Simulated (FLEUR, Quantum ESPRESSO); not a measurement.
# Er (P6_3/mmc, 2 atoms in the cell) computed with different codes at matched settings

Self-consistent single point.

```
CELL_PARAMETERS angstrom
      3.56948     0.00000     0.00000
     -1.78474     3.09126     0.00000
      0.00000     0.00000     5.47778
ATOMIC_POSITIONS crystal
  Er 0.33333 0.66667 0.25000
  Er 0.66667 0.33333 0.75000
```
Moments meant for the start (each program seeds them in its own way; μB, in the order of the atoms Er Er): 3.0 3.0.

All programs got the same cell, k-point mesh and kind of occupations; the starting moments were parallel, about 3.0 μB per atom in Quantum ESPRESSO and 2.0 in FLEUR (in Quantum ESPRESSO's words: occupations = smearing; smearing = fd; degauss = 0.0073499 Ry; nspin = 2; K_POINTS = automatic 11 11 6 0 0 0); potentials, basis and cutoffs are each program's usual ones.

```tsv
code	model	size of the net moment (μB/atom)	cutoff
Quantum ESPRESSO	PBE, SSSP 1.1.2 efficiency (PBE) pseudopotentials	2.31	50 Ry
FLEUR	PBE, all-electron FLAPW (FLEUR), scalar-relativistic valence	2.27	Kmax 3.8 1/bohr
```

The spread over the programs that give each value: size of the net moment within 0.04 μB/atom.

The starting cell comes from a database of computed structures (which also holds hypothetical and non-ambient phases and stackings), without a prior relaxation at this level. Its lattice was rescaled by a random factor within 2.5 % of one. On Quantum ESPRESSO's run: Spin-orbit coupling is off. The magnetic order is the one reached from the typed start; others were not searched systematically. With U or open f shells several self-consistent states can exist. The f electrons are in the valence without U or exact exchange, which can misplace them near the Fermi level. Spin-orbit terms, which matter for f shells, are left out, so the moments given are spin moments only, without the large orbital moment of erbium's 4f shell.

**Question.** Why do the programs differ, and what cannot be compared?

**Answer.** Differences of this kind can come from the potentials, where these differ, and from what each basis and cutoff leave unconverged. The zero of total energies and Fermi levels follows the potentials and each program's conventions, so they are not compared here. FLEUR treats all electrons, but the usual bases taken here (sphere radii, linearisation, local orbitals, empty states) were not tested for convergence, so the values are no reference for the others. Site moments depend on each program's spheres or projections; the total moment of the cell does not.

Left out of this page: unnamed code (with a known weakness of the program); GPAW and Elk (stopped by limits of time or memory).
